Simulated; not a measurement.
# What ↑↓ start, q = (0, 0, 1/2), 2 atoms does to Cr

The parent structure is Cr in the bcc (W type) structure (space group Im-3m, No. 229; a = 2.848 Å; non-magnetic).

Modification: the moments start antiparallel in the pattern ↑↓ in a 2-atom cell (cell doubled with q = (0, 0, 1/2) in the reciprocal basis of the base), and the cell is relaxed again.

Computed with PBE (plane waves to 420 eV, PAW, scalar-relativistic without spin-orbit coupling), earlier PAW set. Γ-centred 23×23×23 mesh, Fermi–Dirac width 0.05 eV.

- Volume per atom: 11.55 Å³ (base 11.55 Å³)
- Shortest interatomic distance: 2.466 Å (base 2.466 Å)
- Energy relative to the base (σ→0): 0.00 eV/atom (to 0.01 eV only: unlike meshes or grids)
- Band gap: zero (base zero)

Final structure:

```
CELL_PARAMETERS angstrom
      0.00000     2.01369     2.01439
      1.42369     0.00000     2.01439
      1.42369     2.01369     0.00000
ATOMIC_POSITIONS crystal
  Cr 0.00000 0.00000 0.00000
```

Whether these cells are dynamically stable was not tested. Starting moments died away, wholly or in part, for ↑↓ start, q = (0, 0, 1/2), 2 atoms and the base; another magnetic solution may exist. The final runs are not spin-polarised. Real Cr is antiferromagnetic at low temperature and ambient pressure, an order that this cell doesn't hold.

The program is an electronic-structure code.
